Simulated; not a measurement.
The reference is Se (space group P3_121, No. 152; a = 4.507 Å, c = 4.989 Å; made of chains). Axes: x lies along a and z along c of the hexagonal cell.

All numbers come from r2SCAN, PAW, 500 eV (scalar-relativistic without spin-orbit coupling), earlier PAW set.

Strains are applied to the cell and any free atomic positions relax; under biaxial strain the out-of-plane vector relaxes too.

One change was made to it. Results:

```json
[
 {"quantity": "band gap", "base": "1.33 eV", "after": "1.39 eV"},
 {"quantity": "shortest interatomic distance", "base": "2.373 Å", "after": "2.371 Å"},
 {"quantity": "electron mass", "base": "0.18 mₑ along c, 0.43 mₑ across (at H)", "after": "0.19 mₑ along c, 0.47 mₑ across (at H)"},
 {"quantity": "pressure (mean of the normal stresses, compression positive)", "base": "0.0 kbar", "after": "-0.8 kbar"}
]
```

### Question
What was done to the base?
(A) biaxial strain +0.86 %, plane normal [001], relaxed out of plane
(B) strain tensor (xx, yy, zz, yz, xz, xy) = (+1.09, +0.21, −0.48, +0.12, +0.58, −1.20) %
(C) uniaxial strain ε_xx = +0.59 %
(D) biaxial strain −3.27 %, plane normal [001], relaxed out of plane

### Answer
A, biaxial strain +0.86 %, plane normal [001], relaxed out of plane. For comparison, the band gap in the other runs: uniaxial strain ε_xx = +0.59 % gives 1.34 eV; biaxial strain −3.27 %, plane normal [001], relaxed out of plane gives 1.10 eV.

Masses are band curvatures over ±0.01 Å⁻¹ around the edge. Whether these cells are dynamically stable was not tested. No dispersion term is included, though the crystal is made of layers, chains or molecules, so its spacings can come out too wide.
